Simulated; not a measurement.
Adsorption energy and surface dipole of H on the unreconstructed (001) surface of TiAl3 (top plane 2 Al), one in a 2x2 cell, started at the site 'bridge Al-Al (span 2.7 Å)', worked from the runs' numbers; total energies count from the potentials' own zero.

These are RPBE, at the PBE geometry (plane waves to 420 eV, PAW) values and carry that method's errors.

Set-up: 41 atoms, 8.5 Å thick at the start under the adsorbate (thin: gaps and levels are the slab's own); mesh 4x4x1; 0.1 eV smearing; dipole correction on; single point; on the structure that PBE left; no spin, no spin-orbit, no U, no dispersion correction.

```tsv
quantity	value
slab with the adsorbate	-37346.021 eV
clean slab, same cell and mesh	-37330.110 eV
reference, ½ H2(g)	-16.036 eV
area of the cell	59.17 Å²
shift of the top vacuum level on adsorption	0.028 eV
```

What is the adsorption energy against this reference?

E(slab + adsorbate) − E(slab) − E(reference) = 0.12 eV, so the adsorbate is less stable on the surface than in the reference, at a coverage of 1.69 a nm².
